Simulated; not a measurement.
# CsPbBr3: pressure series

Take CsPbBr₃ in the cubic perovskite structure (space group Pm-3m, No. 221; a = 5.872 Å) as the base.

Cell and atoms are relaxed at each pressure.

Levels (PAW): PBEsol (420 eV, scalar-relativistic without spin-orbit coupling); r2SCAN (500 eV, no SOC).

Band gaps by level, all at the geometries relaxed with PBEsol:

| case | PBEsol | r2SCAN |
|---|---|---|
| base | 1.43 eV | 1.89 eV |
| pressure −1 GPa | 1.63 eV | 2.11 eV |
| pressure 1.8 GPa | 1.11 eV | … |
| pressure 4.2 GPa | 0.73 eV | … |
| pressure 9 GPa | 0.11 eV | … |
| pressure 18 GPa | zero | zero |
| pressure 45 GPa | zero | zero |
| pressure 60 GPa | zero | zero |

Complete the table.


- pressure 1.8 GPa, r2SCAN: 1.55 eV
- pressure 4.2 GPa, r2SCAN: 1.15 eV
- pressure 9 GPa, r2SCAN: 0.48 eV

Single points use the geometry relaxed with PBEsol. The mesh was chosen for an insulator and is coarse for the gapless case. With Pb present, leaving out spin-orbit coupling can change the band edges. Load acts through the strain it causes; cell and atoms are relaxed under it. No phonon test of stability was made. No other phases were tried under pressure. All final runs are without spin polarisation. Many cubic perovskites are stable only at high temperature; tilts and polar distortions were not tested. This is not the structure that CsPbBr3 has at room temperature and ambient pressure. The zero or small gap of CsPbBr3 under pressure 9 GPa, CsPbBr3 under pressure 18 GPa, CsPbBr3 under pressure 45 GPa and CsPbBr3 under pressure 60 GPa can change with the level of theory.
